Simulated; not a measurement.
## TiS2, alloy series

The reference is TiS2 in the CdI2 type structure (space group P-3m1, No. 164; a = 3.298 Å, c = 5.340 Å; layered, stacked along the Cartesian z axis).

The other end (x = 1) is TiRu$_{2}$ (space group P-3m1, No. 164; a hypothetical phase, not in the database extracts checked): 13.80 Å³/atom, gap zero; this end may not be an ambient phase.

Ru replaces a fraction x of S; each row is one arrangement (x, atoms in the cell, starting space group or random), fully relaxed. The mixed cells are hypothetical. In the P-3m1 one, every Ti layer has S on one side and Ru on the other, stacked so that S faces S and Ru faces Ru.

The values are results of PBEsol-D3(BJ), spin-orbit coupling left out, earlier PAW set, not measurements.

Notes on the quantities. deviation of the volume from the linear: Vegard-type) interpolation.

```csv
change,shortest interatomic distance,deviation of the volume from the linear
base,2.384 Å,–
"x(Ru) = 0.5, 6 atoms, P-3m1",___,___
"x(Ru) = 0.5, 6 atoms, C2/m (arrangement A)",2.234 Å,-2.9 %
"x(Ru) = 0.5, 6 atoms, C2/m (arrangement B)",2.340 Å,-14.3 %
```

Problem. What belongs in the blanks?

Solution. 
- x(Ru) = 0.5, 6 atoms, P-3m1, shortest interatomic distance: 2.325 Å
- x(Ru) = 0.5, 6 atoms, P-3m1, deviation of the volume from the linear: -3.3 %

Each cell is one ordered arrangement of few atoms, which overstates ordering effects compared with a random alloy. Stability against distortions was not tested. The final runs are not spin-polarised. TiRu2 changed shape or symmetry markedly on relaxing and may have left the parent's structure type. Under x(Ru) = 0.5, 6 atoms, P-3m1 and x(Ru) = 0.5, 6 atoms, C2/m the cell changed shape so far that it is another structure. The D3 term's C6 switches between coordination references near this geometry, which can add small steps to energies. The zero or small gap of TiS2 can change with the level of theory.
